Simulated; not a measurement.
The parent structure is KNbO$_{3}$ (space group P4mm, No. 99; a = 3.992 Å, c = 4.229 Å).

(Cell as relaxed with PBE.)

Levels (PAW, earlier PAW set): PBE (420 eV, spin-orbit coupling left out); r2SCAN (500 eV, spin-orbit coupling left out).

Each level relaxes its own structure.

```
base                      PBE    r2SCAN
-------------------  --------  --------
volume per atom      13.48 Å³  12.99 Å³
lattice parameter a  399.2 pm  397.5 pm
band gap              1.60 eV   2.01 eV
```

Modification: cell and atoms relaxed at a pressure of 2.1 GPa.

```tsv
quantity	PBE	r2SCAN
lattice parameter a	398.7 pm	396.5 pm
band gap	1.61 eV	2.02 eV
gap character	indirect, A → Γ	indirect, A → Γ
```

PBE's lattice parameter a lies 2.2 pm above r2SCAN's (0.5 %); PBE's band gap lies 0.416 eV below r2SCAN's; the two agree on the gap character. Neither level is exact; r2SCAN is the comparison here, not a measurement.

Load acts through the strain it causes; cell and atoms are relaxed under it. No phonon test of stability was made. This is not the structure that KNbO3 has at room temperature and ambient pressure.
